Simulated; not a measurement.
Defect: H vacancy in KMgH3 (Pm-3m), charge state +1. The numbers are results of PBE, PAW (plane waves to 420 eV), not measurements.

Cell of 135 host sites held at the relaxed PBE lattice; the Γ point alone; Fermi-Dirac width 0.01 eV, spin-restricted; finite-size errors left in. Static, classical nuclei. The charge state is imposed; whether it is stable for some Fermi level was not computed. Forms of the defect that were not tried may lie lower.

Barriers: single points on a 2×2×2 k-point mesh shifted by half a step at the bands' geometries.

The step: a nearby H atom hops onto the vacant site. Atoms about the jump, Cartesian Å from the middle of the jump, before and after:

```tsv
atom	x0	y0	z0	x1	y1	z1
H1	0.92	0.92	0.00	-0.92	-0.92	0.00
Mg2	-1.02	1.25	0.00	-1.25	1.03	0.00
K3	1.05	-0.99	2.08	0.99	-1.05	2.08
K4	1.05	-0.99	-2.08	0.99	-1.05	-2.08
H5	-1.02	0.93	1.95	-0.91	1.03	1.94
H6	-1.02	0.92	-1.94	-0.92	1.03	-1.94
H7	0.92	-2.90	0.00	0.99	-2.99	0.00
H8	2.99	-0.99	0.00	2.90	-0.92	0.00
Mg9	-1.02	-3.22	0.00	-1.02	-3.00	0.00
Mg10	3.00	1.02	0.00	3.23	1.03	0.00
H11	-2.96	0.92	0.01	-3.10	1.03	0.00
H12	-1.02	3.10	0.00	-0.92	2.97	0.00
```

### Question
Where do these atoms stand at the saddle point, and how high is it?

### Answer

| atom | x | y | z |
|---|---|---|---|
| H1 | 0.11 | -0.11 | 0.00 |
| Mg2 | -1.17 | 1.16 | 0.00 |
| K3 | 1.02 | -1.02 | 2.12 |
| K4 | 1.02 | -1.03 | -2.11 |
| H5 | -1.12 | 1.11 | 2.05 |
| H6 | -1.12 | 1.11 | -2.04 |
| H7 | 0.97 | -3.00 | 0.00 |
| H8 | 3.00 | -0.97 | 0.00 |
| Mg9 | -0.99 | -3.17 | 0.00 |
| Mg10 | 3.17 | 0.99 | 0.00 |
| H11 | -3.04 | 0.91 | 0.00 |
| H12 | -0.92 | 3.03 | 0.00 |
It lies 0.31 eV above the start and 0.31 eV above the end. The saddle point's order was not checked, and it lies on a symmetry element of the cell, where a band can be held.
